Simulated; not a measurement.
ZnTe with two functionals, biaxial strain −4.32 %, plane normal [111], relaxed out of plane

The reference is ZnTe in the zinc blende structure (space group F-43m, No. 216; a = 6.1791 Å). Axes: x, y, z lie along the cube axes.

(Cell as relaxed with PBE.)

Levels (PAW): PBE (420 eV, spin-orbit coupling left out); r2SCAN (500 eV, scalar-relativistic without spin-orbit coupling).

Each level relaxes its own structure.

```csv
base,PBE,r2SCAN
volume per atom,29.49 Å³,28.56 Å³
lattice parameter a,6.179 Å,6.113 Å
band gap,1.08 eV,1.79 eV
```

It is then changed as follows: compressive biaxial strain of 4.32 % in the plane normal to [111], as in epitaxy on a mismatched substrate; the out-of-plane cell vector and the atoms relax.

| quantity | PBE | r2SCAN |
|---|---|---|
| band gap | 1.08 eV | 1.75 eV |
| shift of the gap caused by the change | 0.00 eV | -0.04 eV |

PBE's band gap lies 0.67 eV below r2SCAN's; PBE's shift of the gap caused by the change lies 0.047 eV above r2SCAN's. Neither level is exact; r2SCAN is the comparison here, not a measurement.

Spin-orbit coupling, missing from the scalar runs, can matter with Te. No phonon test of stability was made.
